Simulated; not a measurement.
## ZrO2: response to strain

The parent structure is ZrO2 (space group Pca2_1, No. 29).

```
CELL_PARAMETERS angstrom
      5.25689     0.00000     0.00000
      0.00000     5.05015     0.00000
      0.00000     0.00000     5.07050
ATOMIC_POSITIONS crystal
  Zr 0.03127 0.26717 0.24732
  Zr 0.96873 0.73283 0.74732
  Zr 0.53127 0.73283 0.24732
  Zr 0.46873 0.26717 0.74732
  O  0.36714 0.06995 0.10861
  O  0.63286 0.93005 0.60861
  O  0.86714 0.93005 0.10861
  O  0.13286 0.06995 0.60861
  O  0.23185 0.53810 0.00007
  O  0.76815 0.46190 0.50007
  O  0.73185 0.46190 0.00007
  O  0.26815 0.53810 0.50007
```

Cartesian axes are those of the cell as printed.

Strains are applied to the cell and any free atomic positions relax; under biaxial strain the out-of-plane vector relaxes too.

Level of theory: PBEsol (plane waves to 420 eV, PAW, no SOC), earlier PAW set. Band edges were sought on a Γ-centred 5×5×5 mesh and along a band path. Direct or indirect refers to these k-points, and edges off the path are located only to the mesh spacing.

Q: Only one of these has a direct gap. Which?
A. isotropic strain +1.39 %
B. isotropic strain +1.68 %
C. isotropic strain −2.96 %
D. biaxial strain +2.07 %, plane normal [001], relaxed out of plane

A: C, isotropic strain −2.96 %. Computed: biaxial strain +2.07 %, plane normal [001], relaxed out of plane: indirect, Γ → k = (0.200, 0.400, 0.400) in the reciprocal basis of the cell as printed; isotropic strain +1.39 %: indirect, Γ → k = (0.200, 0.400, 0.400) in the run's primitive reciprocal basis; isotropic strain −2.96 %: direct at Y; isotropic strain +1.68 %: indirect, Γ → k = (0.200, 0.400, 0.400) in the run's primitive reciprocal basis

Whether these cells are dynamically stable was not tested. This is not the structure that ZrO2 has at room temperature and ambient pressure.

The program is a quantum-chemistry and plane-wave code.
